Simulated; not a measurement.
SnSe (Cmcm, No. 63, 4 atoms in the cell; start COD 9008296; cell measured at 825 K) was calculated with r²SCAN+rVV10 (PAW).

Numerical settings: plane-wave cutoff 560 eV, 8×8×8 k mesh, Fermi–Dirac smearing 0.01 eV, scalar-relativistic PAW data made under PBE.

Cell (relaxed at this level):

```
SnSe
1.0
    2.12370    -5.89449     0.00000
    2.12370     5.89449     0.00000
    0.00000     0.00000     4.22730
Sn Se
2 2
Direct
  0.87466   0.12534   0.25000
  0.12534   0.87466   0.75000
  0.64543   0.35457   0.25000
  0.35457   0.64543   0.75000
```

### Question
Predict the band gap and Γ–Γ gap.

### Answer

* **band gap**: 0.47 eV (on the SCF k mesh)
* **Γ–Γ gap**: 4.42 eV

Note: the relaxation could not lower the start's symmetry, so the cell can be a saddle point above a distorted one.

Spin–orbit coupling is not included.

Static lattice: no zero-point or thermal effects.

Computing time: very roughly 6 core-minutes.
